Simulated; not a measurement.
ZnS (wurtzite type) under epitaxial strain on (11-20)

In-plane vectors held, the normal and the atoms relaxed at PBE; strains carry about 0.1 % of mesh error. Materials are held in the type named, stable or not.

Methods: PBE (plane waves to 420 eV, PAW); r2SCAN (plane waves to 500 eV, PAW); PBE with spin-orbit coupling (plane waves to 420 eV, PAW); HSE06 (plane waves to 420 eV, PAW); HSE06 with spin-orbit coupling (plane waves to 420 eV, PAW). Geometries and values that name no level are of the first. Values not marked SOC have no spin–orbit coupling; PBE gaps are too small against experiment. HSE06 ran on meshes of its own (3×4×5, 3×3×5, 3×3×6); its edges and gaps are taken over the mesh and over extra points off it, mostly where PBE has its edges.

| in-plane lattice of | strain a1 (%) | strain a2 (%) | strain along the normal (%) | PBE gap (eV) | HSE06 gap (eV) | HSE06+SOC gap (eV) |
|---|---|---|---|---|---|---|
| CdO | -4.55 | -8.07 | +6.40 | 2.04 | 3.23 | – |
| GaP | +0.94 | +1.43 | -0.85 | 1.93 | 3.14 | 3.13 |
| AlP | +1.11 | +1.21 | -0.86 | 1.94 | 3.15 | – |
| AlAs | +5.10 | +5.35 | ? | 1.42 | 2.57 | 2.57 |
| ZnSe | +5.26 | +5.41 | -3.25 | 1.40 | 2.56 | – |
| GaAs | +5.30 | +5.84 | -3.34 | 1.37 | 2.52 | – |
| CdS | +9.13 | +8.30 | -4.53 | 0.98 | 2.09 | 2.09 |

Question: Complete the blanks.

Answer: 
- AlAs, strain along the normal (%): -3.21
